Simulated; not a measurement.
Pressure series in hypothetical R-3m Ga2O3

The reference is Ga2O3 (space group R-3m, No. 166; a hypothetical phase, not in the database extracts checked).

Ga₂O₃ has the trigonal space group R-3m, hexagonal axes (No. 166), Pearson symbol hR5. Lattice parameters: a = b = 2.988 Å, c = 22.852 Å, α = β = 90.00°, γ = 120.00°. Ga on 6c is coordinated by 3 O at 1.876 Å and 3 O at 2.219 Å (octahedral). O1 on 3a is coordinated by 6 Ga at 2.219 Å (octahedral). O2 on 6c is coordinated by 3 Ga at 1.876 Å (trigonal pyramidal). (Neighbours: up to the widest gap in distance over summed covalent radii, below 1.35, at either atom; cation-cation and far metal-metal contacts left out.)
(The calculation used a cell of 5 atoms; values per cell refer to that cell.)

Cell and atoms are relaxed at each pressure.

All numbers come from PBEsol, without spin-orbit coupling or a dispersion correction. The structure is layered, with only weak binding between the O-terminated layers, so their spacing at low pressure, and with it the pressure at which the gap changes character, depends on how dispersion is treated.

Computed cases, in order: 0 GPa (base); pressure 0.3 GPa; pressure 1.5 GPa; pressure 3 GPa; pressure 5 GPa.

Between which two neighbouring cases does the gap turn between direct and indirect?

Between pressure 0.3 GPa (2.71 eV, indirect, Γ–S₀ (16 % along) → Γ) and pressure 1.5 GPa (2.53 eV, direct at Γ). The whole series: 0 GPa (base): 2.85 eV, indirect, Γ–S₀ (26 % along) → Γ; pressure 0.3 GPa: 2.71 eV, indirect, Γ–S₀ (16 % along) → Γ; pressure 1.5 GPa: 2.53 eV, direct at Γ; pressure 3 GPa: 2.43 eV, direct at Γ; pressure 5 GPa: 2.37 eV, direct at Γ.

Load acts through the strain it causes; cell and atoms are relaxed under it. Whether these cells are dynamically stable was not tested. Competing high-pressure phases were not computed.
